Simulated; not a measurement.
A self-consistent single point of the (111) slab of WC (cut from a parent of space group no. 187; 8 atoms in the cell) with the unnamed code.

Computed with PBE, PAW files (plane waves; the unnamed code).

The change in words: atoms moved at random. Reference geometry:
```
CELL_PARAMETERS angstrom
      4.06927     0.00000     0.00000
      0.93552     3.96028     0.00000
      0.00000     0.00000    14.54020
ATOMIC_POSITIONS crystal
  W  0.41605 0.41605 0.38848
  W  0.81170 0.81170 0.47770
  W  0.20734 0.20734 0.56691
  W  0.60298 0.60298 0.65613
  C  0.88490 0.55157 0.34387
  C  0.28054 0.94721 0.43309
  C  0.67618 0.34285 0.52230
  C  0.07182 0.73849 0.61152
```

Reference input (self-consistent single point, DFT, PBE, plane waves, PAW files): kpoints.mp_grid.grid = 5 5 1; hamiltonian.xc = pbe; hamiltonian.pseudopotentials = {kind: paw} (the program's default PAW files); scf.occupations.method = fermi_dirac; scf.occupations.width = 0.05 eV. This run's input differs from it in these lines:

Unnamed-code input:
```diff
@@ -7,10 +7,10 @@
   atoms:
-    - { symbol: W, position_ang: [2.082259, 1.647685, 5.648606] }
-    - { symbol: W, position_ang: [4.062365, 3.214536, 6.945795] }
-    - { symbol: W, position_ang: [1.037679, 0.821112, 8.242999] }
-    - { symbol: W, position_ang: [3.017779, 2.387959, 9.540203] }
-    - { symbol: C, position_ang: [4.116896, 2.184354, 4.999997] }
-    - { symbol: C, position_ang: [2.027730, 3.751205, 6.297201] }
-    - { symbol: C, position_ang: [3.072315, 1.357777, 7.594405] }
-    - { symbol: C, position_ang: [0.983144, 2.924628, 8.891594] }
+    - { symbol: W, position_ang: [2.105999, 1.607064, 5.622739] }
+    - { symbol: W, position_ang: [3.957771, 3.272344, 6.972186] }
+    - { symbol: W, position_ang: [1.111694, 0.833135, 8.291098] }
+    - { symbol: W, position_ang: [2.996436, 2.381809, 9.554278] }
+    - { symbol: C, position_ang: [4.156806, 2.187605, 4.977401] }
+    - { symbol: C, position_ang: [1.990704, 3.738841, 6.263075] }
+    - { symbol: C, position_ang: [3.071839, 1.349991, 7.615124] }
+    - { symbol: C, position_ang: [1.008911, 2.918462, 8.864884] }
 kpoints:
```

Output (repeated stretches shortened):

```
SCF iter   1: F=—  HF=-42548.169633 eV  |F-HF|=—  |Δ(HF+E_count)|=         —  Δρ=9.80e-2  dr2=6.17e1  ethr=3.10e-3  ⟨swp⟩=7.9  Hψ=2797  notcnv=0
all-band conjugate gradients solve this SCF's bands
preconditioner: auto → LDOS
SCF iter   2: F=—  HF=-42565.889335 eV  |F-HF|=—  |Δ(HF+E_count)|=    1.77e1  Δρ=1.71e-1  dr2=2.55e2  ethr=3.10e-3  ⟨swp⟩=10.6  Hψ=2390  notcnv=0  defer=24  recentre
   [... lines left out ...]
SCF iter   9: F=—  HF=-42538.703460 eV  |F-HF|=—  |Δ(HF+E_count)|=   1.14e-5  Δρ=5.08e-5  dr2=1.10e-5  ethr=1.97e-7  ⟨swp⟩=2.2  Hψ=849  notcnv=0  defer=9
SCF iter  10: F=—  HF=-42538.703550 eV  |F-HF|=—  |Δ(HF+E_count)|=   9.00e-5  Δρ=1.49e-5  dr2=1.08e-6  ethr=1.53e-8  ⟨swp⟩=2.6  Hψ=1123  notcnv=0  defer=9
SCF iter  11: F=—  HF=-42538.703550 eV  |F-HF|=—  |Δ(HF+E_count)|=   3.69e-8  Δρ=5.85e-6  dr2=2.56e-7  ethr=1.50e-9  ⟨swp⟩=3.0  Hψ=1191  notcnv=0  defer=9
SCF iter  12: F=-42538.703550 eV  HF=-42538.703550 eV  |F-HF|=3.27e-9  |Δ(HF+E_count)|=   7.48e-8  Δρ=1.51e-6  dr2=6.86e-9  ethr=1.39e-10  ⟨swp⟩=16.8  Hψ=3029  notcnv=0
SCF 1 converged in 12 iterations: F = -42538.703550 eV  dr2 = 6.86e-9
Free energy (F): -42538.703550 eV
Internal energy: -42538.644690 eV  (E = F + TS)
E sigma→0 (E₀):  -42538.674120 eV
Entropy (-TS):   -0.058860 eV (-7.358 meV/atom)
Fermi energy:    4.600992 eV
--- Forces (eV/Å), atoms counted from 1 ---
  atom   1  W     -0.93556168     2.32820601    -0.52411826
  atom   2  W      2.86844381    -2.07993051    -0.72952211
  atom   3  W     -1.91799054    -0.94058892    -0.25982691
  atom   4  W      0.11894852     0.73009261    -3.02523958
  atom   5  C     -0.48608271    -1.29222259     1.98156254
  atom   6  C      0.30696383     0.49357632     0.99566817
  atom   7  C     -0.11111366     0.90689203     0.85703139
  atom   8  C      0.15640530    -0.14603842     0.70444282
--- Stress (GPa, compression-positive) ---
      -10.412546      -1.875615       0.011267
       -1.875615      -6.977045       0.025165
        0.011267       0.025165      -7.018386
  P = ⅓ Tr σ = -8.1360 GPa (-81.360 kbar)
  The stress holds the Pulay correction. Without it, at fixed plane waves, as pw.x and ABINIT print it: P = -8.2107 GPa
```

The run converged in 12 iterations. Against the reference run the free energy rises by 72.3 meV/atom and the largest force goes from 2.901 to 3.617 eV/Å.

The starting cell comes from a database of computed structures (which also holds hypothetical and non-ambient phases and stackings), without a prior relaxation at this level. The slab is cut from that crystal, and its faces are unrelaxed. Its lattice was rescaled in the plane by a random factor within 2.5 % of one. For this run, on top of that: atoms moved at random. Spin-orbit coupling is off. Spin polarisation is off. The two faces of this cut differ, and no dipole correction was used. Forces in this geometry exceed 1 eV/Å.
